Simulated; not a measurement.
Band offset of GaAs/InP (001) on Ge by the potential line-up, from a (001) superlattice of 5 double layers of GaAs and 9 of InP (both in the zinc blende type), in-plane lattice that of Ge; the cell holds Ga5As5In9P9; its two interfaces are unlike, and offsets are their mean. Offsets are the edge of InP less that of GaAs.

Values marked by level come from PBE (plane waves to 420 eV, PAW); HSE06 (plane waves to 420 eV, PAW). Geometries and values that name no level are of the first. Scalar-relativistic, without spin–orbit coupling; PBE gaps are too small against experiment. Its k-point mesh 8×8×1, Fermi–Dirac width 0.01 eV. HSE06 ran on meshes of its own (5×5×4, 5×5×3); its edges and gaps are taken over the mesh and over extra points off it, mostly where PBE has its edges.

```json
[
 {"quantity (eV)": "valence edge over the bulk's mean potential (HSE06)", "GaAs": "1.196", "InP": "3.209"},
 {"quantity (eV)": "conduction edge over the same (HSE06)", "GaAs": "2.136", "InP": "4.460"}
]
```

In the superlattice the mean electrostatic potential energy in InP lies -2.194 eV against that in GaAs (PBE).

Q: Work out the offsets.

A: Valence: 3.209 − (1.196) + (-2.194) = -0.18 eV. Conduction: 4.460 − (2.136) + (-2.194) = +0.13 eV.
